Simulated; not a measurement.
Consider ZrN in the rock salt structure (space group Fm-3m, No. 225; relaxed with 0.1 eV smearing).

```xyz
2
Lattice="0.0000 2.2978 2.2978 2.2978 0.0000 2.2978 2.2978 2.2978 0.0000" Properties=species:S:1:pos:R:3 pbc="T T T"
N      0.0000     0.0000     0.0000
Zr     2.2978     2.2978     2.2978
```

Cartesian axes are those of the cell as printed.

The values are results of PBE, scalar-relativistic without spin-orbit coupling, earlier PAW set, not measurements.

Base values:

The pressure is 0.0 GPa.

It is then changed as follows: strain tensor (xx, yy, zz, yz, xz, xy) = (−1.16, +0.10, −1.36, +0.56, +1.10, +1.49) %, atoms relaxed at fixed cell.

Problem. What happens to the pressure and energy relative to the base?

Solution. The pressure (mean of the normal stresses, compression positive) goes from zero to 6.6 GPa; the energy increases by 15 meV/atom.

No phonon test of stability was made. All final runs are without spin polarisation. An odd electron count without spin: ZrN.
